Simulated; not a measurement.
A periodic model of molten Al32O24N16: The frame is taken from the liquid, at a set temperature of 3200 K (mean kinetic temperature of the stretch 3228 K), run with the CHGNet potential and a short-range wall. O and N atoms were pushed apart under 1.9 Å during the dynamics, to hinder bonds among them. The volume is set by the preparation, not predicted. It is a model cell: composition and starting density were chosen by hand, and all elements were melted together. Levels lie close to the Fermi energy in this frame, and no moments were tried. The stretch lasted under a few ps.

```
CELL_PARAMETERS angstrom
      9.53014     0.00000     0.00000
      0.00000     9.53014     0.00000
      0.00000     0.00000     9.53014
ATOMIC_POSITIONS crystal
  Al 0.76587 0.97789 0.04513
  Al 0.15665 0.90520 0.52886
  Al 0.80030 0.53420 0.23677
  Al 0.87467 0.18468 0.16343
  Al 0.12493 0.34829 0.37328
  Al 0.73164 0.32724 0.67189
  Al 0.42086 0.58525 0.95072
  Al 0.82257 0.89980 0.40050
  Al 0.92423 0.11996 0.53421
  Al 0.52678 0.53909 0.66772
  Al 0.56340 0.12863 0.79517
  Al 0.94706 0.95469 0.79906
  Al 0.48156 0.68384 0.20538
  Al 0.61207 0.12243 0.30669
  Al 0.40572 0.02627 0.58623
  Al 0.07299 0.98930 0.23360
  Al 0.31034 0.56593 0.47210
  Al 0.44785 0.44136 0.29984
  Al 0.26994 0.32679 0.03138
  Al 0.95939 0.73978 0.03699
  Al 0.21387 0.76746 0.78581
  Al 0.55295 0.87025 0.53529
  Al 0.72410 0.60535 0.46835
  Al 0.94605 0.26013 0.84735
  Al 0.73496 0.52208 0.94006
  Al 0.26101 0.13971 0.82712
  Al 0.10556 0.68415 0.32510
  Al 0.23865 0.38202 0.68014
  Al 0.59814 0.80568 0.84517
  Al 0.34256 0.14306 0.30847
  Al 0.99919 0.56076 0.76719
  Al 0.32890 0.96698 0.00458
  O  0.58166 0.68600 0.54809
  O  0.08036 0.17382 0.49382
  O  0.94260 0.92801 0.98813
  O  0.21210 0.96346 0.35676
  O  0.82206 0.24315 0.98774
  O  0.37878 0.75658 0.02355
  O  0.83984 0.19711 0.71071
  O  0.15588 0.71581 0.50013
  O  0.71750 0.48764 0.57129
  O  0.63384 0.96201 0.92589
  O  0.40744 0.12627 0.92960
  O  0.49811 0.07849 0.19076
  O  0.19340 0.09389 0.12491
  O  0.20320 0.93892 0.87833
  O  0.39392 0.45580 0.59645
  O  0.35186 0.18174 0.68048
  O  0.27579 0.59868 0.82952
  O  0.58101 0.31279 0.75833
  O  0.48055 0.24231 0.37519
  O  0.23530 0.29130 0.26546
  O  0.92457 0.61682 0.36075
  O  0.05692 0.10600 0.77520
  O  0.06483 0.79300 0.19649
  O  0.88596 0.32927 0.29455
  N  0.15299 0.44965 0.51451
  N  0.59273 0.56206 0.32997
  N  0.03856 0.71940 0.84901
  N  0.32096 0.64635 0.30883
  N  0.88130 0.02620 0.27688
  N  0.67241 0.00455 0.46732
  N  0.85142 0.43908 0.81064
  N  0.70927 0.81171 0.08217
  N  0.56321 0.64323 0.87265
  N  0.65701 0.83987 0.21498
  N  0.46637 0.43722 0.07829
  N  0.14196 0.34287 0.85420
  N  0.78699 0.62848 0.06967
  N  0.94125 0.91842 0.54833
  N  0.55083 0.93995 0.70556
  N  0.30404 0.88210 0.64670
```

All values below come from PBE, scalar-relativistic without spin-orbit coupling (plane waves to 420 eV, PAW). Sampling: the zone centre alone; Fermi-Dirac width 0.1 eV; no spin polarisation. One k-point is coarse where levels lie close to the Fermi energy, as here: forces can move by some tenths of an eV/Å on a denser mesh.

What static pressure (without the ions' kinetic part) does the frame have on this sampling and cutoff?

6.30 GPa

Give the DFT forces beside those of the CHGNet potential, and the mean absolute difference of the components.


| atom | Fx | Fy | Fz | Fx CHGNet | Fy CHGNet | Fz CHGNet |
|---|---|---|---|---|---|---|
| Al1 | 1.42 | 2.20 | 1.01 | 1.22 | 2.06 | 0.46 |
| Al2 | -1.74 | -1.08 | -1.04 | -1.36 | -0.81 | -0.64 |
| Al3 | 0.34 | -1.73 | 0.10 | 0.13 | -1.43 | 0.63 |
| Al4 | -0.90 | 3.06 | 1.62 | -0.16 | 3.01 | 0.97 |
| Al5 | -7.00 | -1.90 | 3.83 | -6.81 | -1.12 | 4.11 |
| Al6 | 1.48 | 4.67 | -0.39 | 1.03 | 4.30 | -0.80 |
| Al7 | -4.98 | -1.28 | 2.23 | -4.88 | -1.79 | 2.46 |
| Al8 | -1.97 | -0.79 | 0.02 | -1.12 | -0.22 | 0.31 |
| Al9 | -2.08 | -2.07 | 1.59 | -2.22 | -1.62 | 2.04 |
| Al10 | 4.30 | 2.02 | 2.10 | 3.79 | 1.50 | 1.58 |
| Al11 | -1.19 | -2.16 | 1.66 | -1.21 | -1.45 | 1.21 |
| Al12 | 2.60 | -1.38 | -1.22 | 2.35 | -0.94 | -1.07 |
| Al13 | 0.54 | 2.33 | 0.11 | 0.09 | 1.12 | 0.06 |
| Al14 | 2.84 | -0.75 | 3.65 | 2.64 | 0.17 | 4.02 |
| Al15 | -2.71 | 2.81 | 1.67 | -2.51 | 3.57 | 2.25 |
| Al16 | 1.36 | -0.90 | -0.45 | 0.83 | -0.52 | -0.48 |
| Al17 | -4.53 | 2.38 | 2.89 | -3.27 | 1.60 | 2.56 |
| Al18 | 1.18 | -2.81 | -3.16 | 0.89 | -2.06 | -2.87 |
| Al19 | 0.76 | 0.55 | 0.90 | 1.04 | 0.41 | 0.98 |
| Al20 | 0.29 | 0.75 | -0.68 | 0.57 | 0.46 | -0.75 |
| Al21 | 1.13 | 1.70 | 0.17 | 1.05 | 1.37 | 0.15 |
| Al22 | 2.90 | -3.12 | -1.75 | 3.37 | -4.12 | -1.39 |
| Al23 | 0.74 | 7.19 | -6.35 | 0.80 | 6.66 | -6.54 |
| Al24 | 2.34 | 0.91 | 0.22 | 1.76 | 0.60 | 0.40 |
| Al25 | -2.28 | -1.93 | -3.31 | -2.06 | -1.81 | -2.98 |
| Al26 | -6.11 | -1.89 | -1.56 | -5.60 | -1.48 | -0.99 |
| Al27 | 1.25 | -1.88 | 2.88 | 1.44 | -2.08 | 2.64 |
| Al28 | -0.62 | -0.31 | -0.82 | -0.43 | 0.07 | -0.54 |
| Al29 | -0.05 | 6.68 | -1.31 | 0.58 | 6.09 | -1.73 |
| Al30 | -0.89 | -3.29 | -2.12 | -1.17 | -2.20 | -2.48 |
| Al31 | -0.31 | -2.37 | -0.28 | -0.36 | -1.96 | -0.24 |
| Al32 | 0.72 | -1.34 | 3.24 | 0.53 | -0.73 | 2.65 |
| O33 | -1.98 | 2.21 | 2.44 | -1.47 | 2.19 | 2.39 |
| O34 | 2.34 | 2.44 | -2.20 | 2.58 | 2.10 | -2.14 |
| O35 | -1.58 | 1.15 | -0.50 | -1.58 | 0.49 | 0.44 |
| O36 | 0.43 | 1.26 | 0.17 | 0.58 | 1.03 | 0.40 |
| O37 | 1.04 | -2.03 | 2.20 | 0.70 | -1.83 | 2.42 |
| O38 | 0.86 | 2.26 | 2.28 | 0.72 | 1.86 | 2.05 |
| O39 | -0.48 | -3.44 | -3.53 | 0.20 | -3.32 | -3.11 |
| O40 | -0.27 | 0.18 | 0.39 | -0.32 | 0.53 | 0.43 |
| O41 | -0.73 | -9.60 | 7.44 | -0.66 | -9.49 | 7.61 |
| O42 | 0.49 | 4.44 | 0.09 | 0.27 | 3.68 | 0.21 |
| O43 | 0.90 | 0.12 | 0.90 | 0.91 | -0.14 | 0.81 |
| O44 | -4.68 | -1.98 | -2.91 | -4.03 | -2.04 | -2.91 |
| O45 | 0.79 | -1.23 | -1.32 | 0.80 | -1.35 | -1.27 |
| O46 | 1.56 | 0.06 | 0.88 | 1.40 | 0.15 | 0.65 |
| O47 | 0.17 | -0.12 | -0.22 | -0.33 | -0.63 | -0.45 |
| O48 | 0.22 | 1.15 | -1.85 | 0.28 | 0.96 | -1.74 |
| O49 | 1.34 | -1.37 | -1.25 | 1.19 | -1.09 | -1.02 |
| O50 | -1.21 | -0.58 | 0.72 | -1.40 | -0.53 | 0.95 |
| O51 | 0.71 | 3.52 | 1.29 | 0.52 | 2.90 | 1.36 |
| O52 | 4.15 | 0.20 | -4.28 | 4.44 | -0.27 | -4.25 |
| O53 | -2.36 | -0.35 | -0.35 | -2.18 | -0.11 | -0.51 |
| O54 | -0.68 | 0.28 | 0.86 | -0.73 | 0.25 | 0.68 |
| O55 | -1.37 | 1.46 | -3.36 | -1.38 | 1.80 | -3.25 |
| O56 | 0.42 | 0.88 | -1.69 | 0.24 | 0.51 | -1.68 |
| N57 | 0.54 | 1.46 | 2.72 | 0.40 | 0.89 | 2.28 |
| N58 | 2.92 | -0.81 | -2.81 | 2.50 | -0.79 | -2.60 |
| N59 | -2.20 | 1.08 | 0.44 | -2.32 | 1.09 | 0.63 |
| N60 | 0.50 | -1.81 | -1.94 | 0.25 | -1.36 | -2.27 |
| N61 | 2.42 | 1.89 | -2.97 | 1.68 | 1.27 | -2.92 |
| N62 | -0.38 | 1.94 | -1.77 | -0.86 | 0.76 | -1.70 |
| N63 | 0.65 | 1.41 | -0.49 | 0.70 | 1.59 | -0.40 |
| N64 | -2.22 | -3.32 | 5.06 | -2.22 | -2.13 | 5.39 |
| N65 | 5.21 | -7.18 | -4.54 | 4.94 | -6.58 | -4.02 |
| N66 | -0.21 | -2.39 | -2.33 | 0.82 | -1.58 | -3.11 |
| N67 | -2.58 | 0.32 | 0.35 | -2.98 | 0.26 | 0.64 |
| N68 | 2.01 | -0.62 | 1.15 | 1.81 | -0.61 | 0.55 |
| N69 | 3.89 | 0.81 | 2.57 | 3.53 | 0.90 | 2.39 |
| N70 | 1.82 | 0.86 | 2.15 | 1.70 | 0.66 | 1.99 |
| N71 | -0.07 | 1.90 | 0.89 | -0.57 | 1.96 | -0.12 |
| N72 | -1.19 | -0.70 | -0.13 | -1.11 | -0.67 | -0.79 |
(forces in eV/Å)
Mean absolute difference 0.328 eV/Å against an r.m.s. DFT component of 2.41 eV/Å.
